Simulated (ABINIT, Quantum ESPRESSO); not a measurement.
A Quantum ESPRESSO input for a self-consistent single point of Mo6IrRu (Pm-3, 8 atoms in the cell) (DFT, LDA (PZ), plane waves, GBRV 1.5 ultrasoft (LDA) pseudopotentials):

```fortran
&control
 calculation = 'scf'
 prefix = 'run'
 outdir = './tmp/'
 pseudo_dir = './'
 tprnfor = .true.
 tstress = .true.
/
&system
 ibrav = 1
 A = 4.97638300
 nat = 8
 ntyp = 3
 ecutwfc = 40
 ecutrho = 320
 occupations = 'smearing'
 smearing = 'gaussian'
 degauss = 0.019992
/
&electrons
 conv_thr = 1.0d-10
 mixing_beta = 0.3
/
ATOMIC_SPECIES
Mo    95.9500  mo_lda_v1.uspp.F.UPF
Ru   101.0700  ru_lda_v1.2.uspp.F.UPF
Ir   192.2170  ir_lda_v1.2.uspp.F.UPF
ATOMIC_POSITIONS crystal
Mo    0.00000000    0.50000000    0.75076000
Mo    0.00000000    0.50000000    0.24924000
Mo    0.75076000    0.00000000    0.50000000
Mo    0.24924000    0.00000000    0.50000000
Mo    0.50000000    0.75076000    0.00000000
Mo    0.50000000    0.24924000    0.00000000
Ru    0.00000000    0.00000000    0.00000000
Ir    0.50000000    0.50000000    0.50000000
K_POINTS automatic
5 5 5  0 0 0
```

Translate this input to ABINIT.

This is the input that was run; spellings and numerical settings could be chosen otherwise.

```
# Mo6IrRu, PseudoDojo nc-sr-04 LDA standard
pp_dirpath "./"
pseudos "Mo.upf, Ru.upf, Ir.upf"
acell 4.9763830000 4.9763830000 4.9763830000 Angstrom
rprim
         1.0000000000    0.0000000000    0.0000000000
         0.0000000000    1.0000000000    0.0000000000
         0.0000000000    0.0000000000    1.0000000000
natom 8
ntypat 3
znucl 42 44 77
typat 1 1 1 1 1 1 2 3
xred
         0.0000000000    0.5000000000    0.7507600000
         0.0000000000    0.5000000000    0.2492400000
         0.7507600000    0.0000000000    0.5000000000
         0.2492400000    0.0000000000    0.5000000000
         0.5000000000    0.7507600000    0.0000000000
         0.5000000000    0.2492400000    0.0000000000
         0.0000000000    0.0000000000    0.0000000000
         0.5000000000    0.5000000000    0.5000000000
ecut 88 Ry
occopt 7
tsmear 0.00999582
nband 73
kptopt 1
ngkpt 5 5 5
nshiftk 1
shiftk 0 0 0
nstep 60
toldfe 1.0e-09
prtwf 0
prtden 0
enunit 2
```

Basis settings and potentials, where a program has them, do not carry over. This input uses DFT, LDA (PW92), plane waves, norm-conserving pseudopotentials (PseudoDojo nc-sr-04 LDA standard). LDA parametrisations can differ slightly between programs.

The starting cell comes from a database of computed structures (which also holds hypothetical and non-ambient phases and stackings), without a prior relaxation at this level. Its lattice was rescaled by a random factor within 2.5 % of one. For this run, on top of that: lattice scaled by 0.98.
